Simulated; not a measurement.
Starting structure for CO on the (111) surface of silicon (2x1 π-bonded chains, buckling started the other way; a constructed slab, bottom: 2 H on 2 bottom sites), one in a cell of 52 Å², started at the site 'bridge Si-Si (span 5.9 Å)'.

```xyz
38
Lattice="7.7357 0.0000 0.0000 0.0000 6.6994 0.0000 0.0000 0.0000 31.0000" Properties=species:S:1:pos:R:3 pbc="T T T"
Si     0.0000     0.0000    11.1318
Si     3.8679     0.0000    11.1318
Si     1.9339     3.3497    11.1318
Si     5.8018     3.3497    11.1318
Si     0.0000     2.2331    11.9213
Si     3.8679     2.2331    11.9213
Si     1.9339     5.5828    11.9213
Si     5.8018     5.5828    11.9213
Si     0.0000     2.2589    14.2711
Si     3.8679     2.2589    14.2711
Si     1.9339     5.5548    14.2985
Si     5.8018     5.5548    14.2985
Si     1.9339     1.1120    14.9752
Si     5.8018     1.1120    14.9752
Si     0.0000     4.4682    15.1659
Si     3.8679     4.4682    15.1659
Si     1.9339     1.1039    17.2943
Si     5.8018     1.1039    17.2943
Si     0.0000     4.4585    17.5934
Si     3.8679     4.4585    17.5934
Si     0.0000     0.0819    18.1819
Si     3.8679     0.0819    18.1819
Si     1.9339     3.2574    18.2912
Si     5.8018     3.2574    18.2912
Si     0.0000     0.8725    20.4384
Si     3.8679     0.8725    20.4384
Si     1.9339     2.2602    20.5069
Si     5.8018     2.2602    20.5069
Si     0.0000     5.5958    21.7783
Si     3.8679     5.5958    21.7783
Si     1.9339     4.4685    21.2338
Si     5.8018     4.4685    21.2338
H      0.0000     0.0032     9.6284
H      3.8679     0.0032     9.6284
H      1.9339     3.3487     9.6269
H      5.8018     3.3487     9.6269
C      0.9670     1.6825    22.5382
O      0.9670     1.6825    23.6882
```

Computed with PBE (plane waves to 420 eV, PAW).

Model: 38-atom slab, 12.2 Å thick at the start with caps and adatoms under the adsorbate (thin: gaps and levels are the slab's own), 3x3x1 mesh, Fermi-Dirac 0.01 eV, dipole correction, 20 atoms held, the rest relaxed; no symmetry held; no spin, no spin-orbit, no U, no dispersion correction. Held atoms (counted from 1): 1, 2, 3, 4, 5, 6, 7, 8, 9, 10, 11, 12, 13, 14, 15, 16, 33, 34, 35, 36.

Question: Which atoms move most when this structure relaxes, how far, and what energy is gained?

Answer: the energy falls by 0.93 eV. At the end no host atom lies within bonding distance. In PBE it is, or lies within 0.03 eV of, the lowest of the starts that converged. Moves over a fifth of the largest (Å, atoms counted from 1):

```json
[
 {"atom": "O38", "Δx": "0.96", "Δy": "-1.34", "Δz": "1.41"},
 {"atom": "C37", "Δx": "0.96", "Δy": "-1.15", "Δz": "1.44"}
]
```

Path of the relaxation:

| step | E − E_final (eV) | largest force component (eV/Å) |
|---|---|---|
| 1 | 0.931 | 1.841 |
| 5 | 0.147 | 1.551 |
| 9 | 0.029 | 0.085 |
| 14 | 0.017 | 0.471 |
| 20 | 0.010 | 0.118 |
| 26 | 0.002 | 0.234 |
| 31 | 0.000 | 0.078 |
| 35 | 0.000 | 0.007 |
